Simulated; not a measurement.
We consider cubic perovskite CsPbBr3 (cubic high-temperature phase), described by dielectric-dependent PBE hybrid (PAW).

Numerical settings: plane-wave cutoff 460 eV, 4×4×4 k mesh, Fermi–Dirac smearing 0.01 eV, exact-exchange fraction 0.211 as found, scalar-relativistic PAW data made under PBE.

The cell has the measured lattice: a = b = c = 5.8740 Å, α = β = γ = 90.00°.

Task: Give the computed band gap and direct gap at Γ.

Result: 
- band gap = 2.54 eV (on the SCF k mesh)
- direct gap at Γ = 6.62 eV

Note: held by symmetry at 0 K, a high-temperature phase can be a saddle point; cell and atoms aren't relaxed at this level (pressure 1.2 GPa).

Spin–orbit coupling is not included; with these elements it can move the gap by several tenths of an eV or more.

Computed values are for the static lattice.
